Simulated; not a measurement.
# Response to strain in Os

Start from Os in the hcp (Mg type) structure (space group P6_3/mmc, No. 194; relaxed with 0.1 eV smearing).

```
CELL_PARAMETERS angstrom
      2.72903     0.00000     0.00000
     -1.36451     2.36341     0.00000
      0.00000     0.00000     4.30906
ATOMIC_POSITIONS crystal
  Os 0.66667 0.33333 0.75000
  Os 0.33333 0.66667 0.25000
```

Cartesian axes are those of the cell as printed.

Strains are applied to the cell and any free atomic positions relax.

The values are results of PBEsol, scalar-relativistic without spin-orbit coupling, not measurements.

Candidates:
(a) tensor shear ε_xz = +1.43 %
(b) tensor shear ε_xz = +0.57 %
(c) tensor shear ε_xz = +0.29 %

Notes on the quantities. energy relative to the base: free energy F.

Task: Order them by energy relative to the base, lowest first.

Result: (c) tensor shear ε_xz = +0.29 % (+0.4 meV/atom), (b) tensor shear ε_xz = +0.57 % (+1.6 meV/atom), (a) tensor shear ε_xz = +1.43 % (+9.8 meV/atom)

Whether these cells are dynamically stable was not tested. The final runs are not spin-polarised.
